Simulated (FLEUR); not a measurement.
Input and output of a self-consistent single point for LuIr2 (Fd-3m, 6 atoms in the cell) (FLEUR).

Method: LDA (Perdew-Zunger), all-electron FLAPW (FLEUR), scalar-relativistic valence.

```
CELL_PARAMETERS angstrom
      0.00000     3.68894     3.68894
      3.68894     0.00000     3.68894
      3.68894     3.68894     0.00000
ATOMIC_POSITIONS crystal
  Lu 0.75000 0.75000 0.75000
  Lu 0.50000 0.50000 0.50000
  Ir 0.12500 0.62500 0.12500
  Ir 0.12500 0.12500 0.12500
  Ir 0.62500 0.12500 0.12500
  Ir 0.12500 0.12500 0.62500
```

Reference input (self-consistent single point, DFT, PBEsol, all-electron FLAPW (FLEUR), scalar-relativistic valence): Kmax = 4.4 1/bohr; GmaxXC = 17.6 1/bohr; xcFunctional = PBEs; jspins = 1; l_soc = F; mode = hist; fermiSmearingEnergy = 0.00499791 Htr; mesh (inpgen div1-3) = 6 6 6; inpgen gamma flag = true; Gmax = 17.6 1/bohr; numbands = 0; maxIterBroyd = 25. This run's input differs from it in these lines:

```diff
@@ -18,3 +18,3 @@
 &comp jspins=1 /
-&exco xctyp='PBEs' /
+&exco xctyp='pz' /
 &kpt div1=6 div2=6 div3=6 gamma=t /
@@ -31,3 +31,3 @@
       <coreElectrons ctail="T" frcor="F" kcrel="0" coretail_lmax="0"/>
-      <xcFunctional name="PBEs" relativisticCorrections="F"/>
+      <xcFunctional name="pz" relativisticCorrections="F"/>
       <magnetism jspins="1"/>
```

The program printed (abridged):

```
 Iteration:     1   Distance:      13.61764447 me/bohr^3
 Iteration:     2   Distance:      11.81548042 me/bohr^3
 Iteration:     3   Distance:       8.49057698 me/bohr^3
 Iteration:     4   Distance:       4.88958619 me/bohr^3
 Iteration:     5   Distance:       3.36566658 me/bohr^3
   [... 9 lines left out ...]
 Iteration:    15   Distance:       0.00059972 me/bohr^3
 Iteration:    16   Distance:       0.00002673 me/bohr^3
 Iteration:    17   Distance:       0.00002210 me/bohr^3
 Iteration:    18   Distance:       0.00000108 me/bohr^3
 Run finished successfully
 Stop message:
   Structural relaxation: Done

[file out, last iteration]
             iter=     19
[...]
          total density-effective poten   -1.7536716670E+05
          total charge density-energy d   -1.9433665998E+03
 Updated energy parameters for spin:           1
[...]
 fermi energy and band-weighting factors:
   [... 8 lines left out ...]

[...]
FERMIE:
          first approx. to ef    (T=0)  :   0.571231 htr   (energy of the highest occ. eigenvalue)
          number of occ. states  (T=0)  :        883
          first approx. to seigv (T=0)  : -10.304485 htr
          sum of weights of occ. states :  55.050926
          sum of semicore charge        :   0.000000 e
FERHIS:  Fermi-Energy by histogram:
          bandgap                     :   0.000266 htr
   [... lines left out ...]
          charge neutrality (T=0)     :   0.101852    (zero if the highest occ. eigenvalue is "entirely" occupied)
     EF_NEWTON:  Adjust Fermi-Energy by Newton-Method.
 Direct bandgap for spin            1 :    3.9991171936607506E-003  Htr
 ---->    free energy=                   -100537.2565740809 htr
   [... lines left out ...]
      extrapolation for T->0
 ---->    total electron energy=         -100537.2518479875 htr
 ***** TOTAL FORCES ON ATOMS *****
 TOTAL FORCE FOR ATOM TYPE=  1  X= -5.228   Y= -5.228   Z= -5.228
                       FX_TOT= 0.000000 FY_TOT= 0.000000 FZ_TOT= 0.000000
 TOTAL FORCE FOR ATOM TYPE=  2  X=  3.486   Y=  0.000   Z=  3.486
                       FX_TOT= 0.000000 FY_TOT= 0.000000 FZ_TOT= 0.000000
 Structural relaxation: Done
```

The run converged in 18 iterations. FLEUR gives forces in its relaxation mode, with a further iteration, so its stop message speaks of a relaxation. 

The starting cell comes from a database of computed structures (which also holds hypothetical and non-ambient phases and stackings), without a prior relaxation at this level. Its lattice was rescaled by a random factor within 2.5 % of one. Spin-orbit coupling is off. Spin polarisation is off. Values depend on the basis (sphere radii, cutoffs, local orbitals), which need not be converged. The log's line on a gap gives a spacing of levels on this mesh, which the program prints for metals too.

Cost on one core of a shared machine: roughly 3 min.
